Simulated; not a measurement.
Here is the system:

End structure of the (001) surface of zinc-blende GaN (a metastable polymorph), (2x2) full plane of N dimers, set up buckled but practically flat after relaxation (bottom of the slab: anion dimers, one H a dimer):

```yaml
crystal:
  lattice:
    - [6.43264, 0.00000, 0.00000]
    - [0.00000, 6.43264, 0.00000]
    - [0.00000, 0.00000, 26.00000]
  atoms:
    - { symbol: N, position: [0.00010, 0.14511, 0.34407] }
    - { symbol: N, position: [0.99983, 0.38317, 0.34332] }
    - { symbol: N, position: [0.49988, 0.14508, 0.34407] }
    - { symbol: N, position: [0.50016, 0.38315, 0.34332] }
    - { symbol: Ga, position: [0.24999, 0.01882, 0.38424] }
    - { symbol: Ga, position: [0.25000, 0.47736, 0.38018] }
    - { symbol: Ga, position: [0.74999, 0.01832, 0.38474] }
    - { symbol: Ga, position: [0.75000, 0.47786, 0.38081] }
    - { symbol: N, position: [0.25000, 0.25000, 0.42851] }
    - { symbol: N, position: [0.25000, 0.75000, 0.42851] }
    - { symbol: N, position: [0.75000, 0.25000, 0.42851] }
    - { symbol: N, position: [0.75000, 0.75000, 0.42851] }
    - { symbol: Ga, position: [0.00000, 0.25000, 0.47224] }
    - { symbol: Ga, position: [0.00000, 0.75000, 0.47224] }
    - { symbol: Ga, position: [0.50000, 0.25000, 0.47224] }
    - { symbol: Ga, position: [0.50000, 0.75000, 0.47224] }
    - { symbol: N, position: [0.99203, 0.99872, 0.51613] }
    - { symbol: N, position: [0.99200, 0.50111, 0.51585] }
    - { symbol: N, position: [0.50805, 0.99872, 0.51612] }
    - { symbol: N, position: [0.50791, 0.50111, 0.51585] }
    - { symbol: Ga, position: [0.25007, 0.99930, 0.55604] }
    - { symbol: Ga, position: [0.24992, 0.50053, 0.55597] }
    - { symbol: Ga, position: [0.75003, 0.99903, 0.56344] }
    - { symbol: Ga, position: [0.74997, 0.50074, 0.56338] }
    - { symbol: N, position: [0.25000, 0.25008, 0.59543] }
    - { symbol: N, position: [0.25000, 0.74974, 0.59593] }
    - { symbol: N, position: [0.75000, 0.25004, 0.61145] }
    - { symbol: N, position: [0.75000, 0.74971, 0.61198] }
    - { symbol: Ga, position: [0.02674, 0.24983, 0.64711] }
    - { symbol: Ga, position: [0.02668, 0.74997, 0.64747] }
    - { symbol: Ga, position: [0.47326, 0.25022, 0.64711] }
    - { symbol: Ga, position: [0.47332, 0.74959, 0.64747] }
    - { symbol: N, position: [0.14412, 0.00023, 0.68063] }
    - { symbol: N, position: [0.14339, 0.49958, 0.68053] }
    - { symbol: N, position: [0.35662, 0.00023, 0.68041] }
    - { symbol: N, position: [0.35587, 0.49957, 0.68075] }
    - { symbol: H, position: [0.00041, 0.10506, 0.30604] }
    - { symbol: H, position: [0.49960, 0.10503, 0.30604] }
```

Slab: 38 atoms, 10.0 Å thick at the start with caps and adatoms (thin: gaps and levels are the slab's own); k 4x4x1, smearing 0.025 eV, dipole-corrected; 8 atoms held, the rest relaxed; no symmetry held; no spin (no spin-polarised run to compare, though such a face may carry moments), no spin-orbit, no U. The slab shows no gap over 0.04 eV on its mesh. It is one candidate, not shown to be the stable structure of the face.

What is the computed work function of the top face (PBE)?

4.59 eV
